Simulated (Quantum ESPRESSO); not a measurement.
## A series of runs on BaScO3 (Pm-3m, 5 atoms in the cell)

Space group Pm-3m (No. 221); a = b = c = 4.2197 Å, α = β = γ = 90.00°

| atom | site | symmetry | x | y | z |
|---|---|---|---|---|---|
| Ba | 1a | m-3m | 0.0000 | 0.0000 | 0.0000 |
| Sc | 1b | m-3m | 0.5000 | 0.5000 | 0.5000 |
| O | 3c | 4/mm.m | 0.0000 | 0.5000 | 0.5000 |

Base run A: Quantum ESPRESSO 7.5 with PBEsol, PseudoDojo standard norm-conserving (PBESOL) pseudopotentials, self-consistent single point without spin polarisation. The cell has an odd number of electrons (39 valence electrons), and no magnetic state was tried.

Its settings: ecutwfc = 85 Ry; occupations = smearing; smearing = marzari-vanderbilt; degauss = 0.0147 Ry; potentials = {Ba: Ba.upf, Sc: Sc.upf, O: O.upf}; K_POINTS = automatic 8 8 8 0 0 0; conv_thr = 1e-11 Ry.

The starting cell comes from a database of computed structures (which also holds hypothetical and non-ambient phases and stackings), without a prior relaxation at this level. In the base run, with a pressure of about -6 GPa the cell is away from its equilibrium volume at this level.

ΔF is the free energy per atom less that of run A. 

Run A gave: pressure (GPa) -6.44; iterations 12.

Runs:
- B: mixing_ndim = 2
- C: mixing_ndim = 4
- D: mixing_ndim = 6
- E: mixing_ndim = 12
- F: mixing_ndim = 16
- G: mixing_ndim = 20

Which runs reach the base run's state, and how much does the number of iterations depend on mixing_ndim?

Runs B, C, D, E, F, G ended on the same solution as A (within 1 meV/atom). All runs take 12 to 14 iterations, so mixing_ndim hardly matters for this cell, and a difference of one iteration is no ground for preferring a value.

```json
[
 {"run": "A", "ΔF (meV/atom)": "0.00", "pressure (GPa)": "-6.44", "iterations": "12"},
 {"run": "B", "ΔF (meV/atom)": "0.00", "pressure (GPa)": "-6.44", "iterations": "14"},
 {"run": "C", "ΔF (meV/atom)": "0.00", "pressure (GPa)": "-6.44", "iterations": "12"},
 {"run": "D", "ΔF (meV/atom)": "0.00", "pressure (GPa)": "-6.44", "iterations": "13"},
 {"run": "E", "ΔF (meV/atom)": "0.00", "pressure (GPa)": "-6.44", "iterations": "13"},
 {"run": "F", "ΔF (meV/atom)": "0.00", "pressure (GPa)": "-6.44", "iterations": "13"},
 {"run": "G", "ΔF (meV/atom)": "0.00", "pressure (GPa)": "-6.44", "iterations": "13"}
]
```
